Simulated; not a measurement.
Consider this model of liquid or glassy (it is in mid-quench) Si₂₇N₄₀B₄. The frame is taken from the quench, at a set temperature of 2392 K (mean kinetic temperature of the ramp that ends there 2722 K), run with the CHGNet potential and a short-range wall. N atoms were pushed apart under 1.9 Å during the dynamics, to hinder bonds among them. The volume is set by the preparation, not predicted. It is a model cell: composition and starting density were chosen by hand, and all elements were melted together. Levels lie close to the Fermi energy in this frame, and no moments were tried. The stretch lasted under a few ps.

```yaml
crystal:
  lattice:
    - [9.21594, 0.00000, 0.00000]
    - [0.00000, 9.21594, 0.00000]
    - [0.00000, 0.00000, 9.21594]
  atoms:
    - { symbol: Si, position: [0.27540, 0.37382, 0.95492] }
    - { symbol: Si, position: [0.31567, 0.14633, 0.25813] }
    - { symbol: Si, position: [0.79061, 0.84874, 0.74774] }
    - { symbol: Si, position: [0.48726, 0.62834, 0.41760] }
    - { symbol: Si, position: [0.27061, 0.12694, 0.76660] }
    - { symbol: Si, position: [0.19311, 0.95512, 0.49859] }
    - { symbol: Si, position: [0.75338, 0.66743, 0.11042] }
    - { symbol: Si, position: [0.52642, 0.43181, 0.83923] }
    - { symbol: Si, position: [0.06039, 0.12634, 0.01365] }
    - { symbol: Si, position: [0.97390, 0.80261, 0.16836] }
    - { symbol: Si, position: [0.56190, 0.40575, 0.54650] }
    - { symbol: Si, position: [0.64471, 0.18869, 0.39524] }
    - { symbol: Si, position: [0.26307, 0.43963, 0.66459] }
    - { symbol: Si, position: [0.99583, 0.37753, 0.77023] }
    - { symbol: Si, position: [0.37735, 0.65859, 0.11756] }
    - { symbol: Si, position: [0.87586, 0.16710, 0.28441] }
    - { symbol: Si, position: [0.03887, 0.24369, 0.51350] }
    - { symbol: Si, position: [0.21323, 0.92055, 0.96308] }
    - { symbol: Si, position: [0.45588, 0.88558, 0.64057] }
    - { symbol: Si, position: [0.79253, 0.36322, 0.04710] }
    - { symbol: Si, position: [0.72602, 0.89072, 0.42280] }
    - { symbol: Si, position: [0.78461, 0.48863, 0.32266] }
    - { symbol: Si, position: [0.55484, 0.15897, 0.08281] }
    - { symbol: Si, position: [0.01415, 0.66343, 0.57603] }
    - { symbol: Si, position: [0.78515, 0.58688, 0.78488] }
    - { symbol: Si, position: [0.73631, 0.19024, 0.69537] }
    - { symbol: Si, position: [0.51649, 0.82943, 0.96180] }
    - { symbol: N, position: [0.05598, 0.29112, 0.31042] }
    - { symbol: N, position: [0.28863, 0.07155, 0.07892] }
    - { symbol: N, position: [0.33316, 0.01293, 0.63632] }
    - { symbol: N, position: [0.10163, 0.53375, 0.71293] }
    - { symbol: N, position: [0.03041, 0.04131, 0.48763] }
    - { symbol: N, position: [0.35221, 0.71398, 0.29430] }
    - { symbol: N, position: [0.29183, 0.96122, 0.34766] }
    - { symbol: N, position: [0.59502, 0.48138, 0.35717] }
    - { symbol: N, position: [0.10872, 0.79612, 0.49621] }
    - { symbol: N, position: [0.51276, 0.20134, 0.26399] }
    - { symbol: N, position: [0.90264, 0.28265, 0.62889] }
    - { symbol: N, position: [0.18521, 0.26401, 0.66243] }
    - { symbol: N, position: [0.23178, 0.47064, 0.37652] }
    - { symbol: N, position: [0.57001, 0.69815, 0.06678] }
    - { symbol: N, position: [0.95584, 0.57261, 0.40087] }
    - { symbol: N, position: [0.86041, 0.02691, 0.68794] }
    - { symbol: N, position: [0.10010, 0.31595, 0.91741] }
    - { symbol: N, position: [0.92494, 0.18499, 0.09770] }
    - { symbol: N, position: [0.56990, 0.79810, 0.46790] }
    - { symbol: N, position: [0.81553, 0.71780, 0.62115] }
    - { symbol: N, position: [0.60409, 0.33529, 0.01051] }
    - { symbol: N, position: [0.83744, 0.51564, 0.13765] }
    - { symbol: N, position: [0.37979, 0.20639, 0.90324] }
    - { symbol: N, position: [0.31570, 0.48127, 0.11666] }
    - { symbol: N, position: [0.41902, 0.53929, 0.56481] }
    - { symbol: N, position: [0.12557, 0.68823, 0.23416] }
    - { symbol: N, position: [0.11383, 0.04986, 0.83693] }
    - { symbol: N, position: [0.81910, 0.72859, 0.90230] }
    - { symbol: N, position: [0.35600, 0.50586, 0.82365] }
    - { symbol: N, position: [0.33776, 0.80081, 0.98848] }
    - { symbol: N, position: [0.62521, 0.99358, 0.00822] }
    - { symbol: N, position: [0.66200, 0.43815, 0.72449] }
    - { symbol: N, position: [0.80349, 0.31227, 0.34775] }
    - { symbol: N, position: [0.80113, 0.77647, 0.24801] }
    - { symbol: N, position: [0.17667, 0.26677, 0.21676] }
    - { symbol: N, position: [0.74575, 0.03329, 0.30131] }
    - { symbol: N, position: [0.58393, 0.18747, 0.55792] }
    - { symbol: N, position: [0.99808, 0.92441, 0.01982] }
    - { symbol: N, position: [0.59412, 0.86541, 0.76337] }
    - { symbol: N, position: [0.86743, 0.42384, 0.86531] }
    - { symbol: B, position: [0.26240, 0.43166, 0.24620] }
    - { symbol: B, position: [0.97712, 0.97659, 0.60848] }
    - { symbol: B, position: [0.10285, 0.56169, 0.33256] }
    - { symbol: B, position: [0.24403, 0.81463, 0.28526] }
```

Computed with PBE, scalar-relativistic without spin-orbit coupling (plane waves to 420 eV, PAW). Sampling: the zone centre alone; Fermi-Dirac width 0.1 eV; no spin polarisation. One k-point is coarse where levels lie close to the Fermi energy, as here: forces can move by some tenths of an eV/Å on a denser mesh.

Q: What static pressure (without the ions' kinetic part) does the frame have on this sampling and cutoff?

A: 20.9 kbar

Q: Give the forces on the atoms.

A: 
```tsv
atom	Fx	Fy	Fz
Si1	-0.86	-0.31	0.23
Si2	0.91	-3.97	-1.86
Si3	-1.74	2.13	2.22
Si4	-2.17	3.53	-1.16
Si5	-1.31	2.50	0.96
Si6	1.02	-0.53	0.66
Si7	-2.80	4.24	-3.90
Si8	-1.20	-3.48	3.77
Si9	4.07	0.28	-3.41
Si10	1.28	0.00	0.12
Si11	-0.56	0.82	1.01
Si12	1.10	-0.68	-5.79
Si13	0.27	3.35	-1.40
Si14	5.50	-1.67	-2.11
Si15	0.57	-0.09	0.10
Si16	5.83	-1.03	-4.57
Si17	1.79	-0.50	-1.23
Si18	-4.45	4.17	2.05
Si19	4.55	-2.96	-1.74
Si20	2.19	-1.95	-4.36
Si21	0.61	-2.70	-2.56
Si22	3.76	2.12	1.14
Si23	-0.25	-1.62	-3.80
Si24	-1.94	-2.14	-1.51
Si25	1.31	-1.61	-0.06
Si26	1.82	0.17	0.71
Si27	4.56	6.56	-2.48
N28	-1.13	-2.68	2.22
N29	-2.37	-1.39	-0.45
N30	-1.41	-0.50	-1.10
N31	-1.60	1.12	-3.00
N32	1.32	4.34	-0.64
N33	5.98	-3.04	0.08
N34	-0.68	1.88	-1.51
N35	1.13	1.93	2.29
N36	0.51	-1.11	2.82
N37	-3.30	-0.84	-0.55
N38	-0.15	1.03	0.32
N39	1.30	1.36	-3.11
N40	-3.25	3.44	4.03
N41	-0.69	-4.06	1.59
N42	-0.46	-1.08	2.08
N43	-2.99	-4.45	2.14
N44	1.74	-0.55	1.57
N45	-7.70	3.68	2.50
N46	-1.39	1.15	1.25
N47	2.95	-3.01	0.91
N48	1.66	0.23	-0.15
N49	-0.56	-1.97	1.70
N50	1.14	2.29	-0.96
N51	1.05	-0.19	-3.78
N52	-0.27	-2.54	0.47
N53	-2.25	5.07	-2.83
N54	3.30	-2.05	0.03
N55	-0.93	-0.78	0.97
N56	0.00	-2.29	1.85
N57	0.64	-3.54	-0.38
N58	-2.42	1.27	0.92
N59	-0.68	0.59	-3.91
N60	-4.65	-1.79	1.72
N61	1.00	0.56	0.56
N62	0.31	0.97	3.02
N63	-0.84	2.43	2.78
N64	-0.01	2.87	3.04
N65	3.38	-2.10	3.64
N66	-2.52	-0.66	1.14
N67	-6.37	3.77	5.51
B68	-0.44	-3.94	-2.75
B69	-1.32	0.59	0.55
B70	-0.13	0.15	1.51
B71	-0.77	-0.79	0.87
```
(forces in eV/Å)
